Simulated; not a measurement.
Starting geometry of a relaxation of a model of amorphous B$_{12}$Te$_{40}$, as a machine-learned potential (CHGNet) and a short ab initio anneal left it, thermal displacements included (the thermostat lags, so the frame can be far hotter than the set 300 K). It is a model cell: composition and starting density were chosen by hand, and all elements were melted together.

```
B3Te10
1.0
   11.40521     0.00000     0.00000
    0.00000    11.40521     0.00000
    0.00000     0.00000    11.40521
B Te
12 40
Direct
  0.50102   0.10153   0.66145
  0.64259   0.08963   0.71123
  0.76768   0.91067   0.15697
  0.66828   0.42938   0.02706
  0.90286   0.90803   0.09162
  0.63291   0.09840   0.56652
  0.05810   0.67624   0.70976
  0.49882   0.19970   0.53547
  0.74605   0.57390   0.30062
  0.25881   0.48065   0.13413
  0.25749   0.03792   0.47865
  0.14679   0.10227   0.53020
  0.36207   0.32772   0.06696
  0.80675   0.27119   0.00507
  0.48354   0.82160   0.93577
  0.10184   0.68568   0.51981
  0.34995   0.69346   0.08727
  0.78146   0.59104   0.98845
  0.64923   0.05369   0.14203
  0.69656   0.23189   0.45139
  0.35754   0.19664   0.38792
  0.33901   0.66305   0.65201
  0.96252   0.02765   0.94302
  0.57609   0.69250   0.75120
  0.61109   0.44261   0.22100
  0.41912   0.01156   0.21623
  0.47668   0.39714   0.55357
  0.34727   0.96197   0.63209
  0.73767   0.93406   0.81859
  0.20228   0.68598   0.84005
  0.46493   0.18256   0.83375
  0.99841   0.10877   0.63639
  0.92903   0.81995   0.67165
  0.07092   0.47082   0.09079
  0.27742   0.53805   0.31306
  0.54803   0.44141   0.87531
  0.68893   0.55895   0.49286
  0.27391   0.35455   0.70678
  0.94117   0.93491   0.27994
  0.93759   0.17616   0.27272
  0.08243   0.32033   0.88231
  0.64321   0.92377   0.48430
  0.23883   0.86642   0.36761
  0.93004   0.51397   0.33040
  0.99878   0.74055   0.05130
  0.68404   0.72476   0.19609
  0.15243   0.15393   0.10208
  0.10011   0.32412   0.53144
  0.76844   0.24510   0.76670
  0.46437   0.75364   0.40483
  0.93491   0.49955   0.74068
  0.25635   0.05411   0.88380
```

The numbers are results of PBE, scalar-relativistic without spin-orbit coupling, PAW (unnamed code default set, large-core Te) (plane waves to 420 eV), not measurements. Sampling: one k-point at (1/4, 1/4, 1/4); Fermi-Dirac width 0.05 eV; no spin polarisation. The cell is held.

Neighbours within B-B 2.08 Å, B-Te 2.58 Å, Te-Te 3.31 Å count as bonded.

What does the relaxation do?

The energy falls by 129 meV/atom in 47 steps, and the largest force component goes from 1.64 to 0.019 eV/Å. Self-consistency was reached. Stress components of up to 1.5 GPa stay. Mean coordination at one set of cut-offs (metal atoms count anions alone where O, N, F or Cl are present): B 4.00 to 4.33, Te 2.85 to 3.20.

Which 6 atoms move most, and how (Å, apart from the cell's own change and a common shift)?


```json
[
 {"atom": "Te15", "dx": "-1.37", "dy": "1.11", "dz": "0.78"},
 {"atom": "Te34", "dx": "-0.04", "dy": "-1.72", "dz": "0.24"},
 {"atom": "Te17", "dx": "-0.87", "dy": "-1.25", "dz": "0.04"},
 {"atom": "Te40", "dx": "0.81", "dy": "-0.72", "dz": "0.83"},
 {"atom": "Te51", "dx": "-0.83", "dy": "0.84", "dz": "-0.09"},
 {"atom": "Te36", "dx": "-0.91", "dy": "0.47", "dz": "0.50"}
]
```
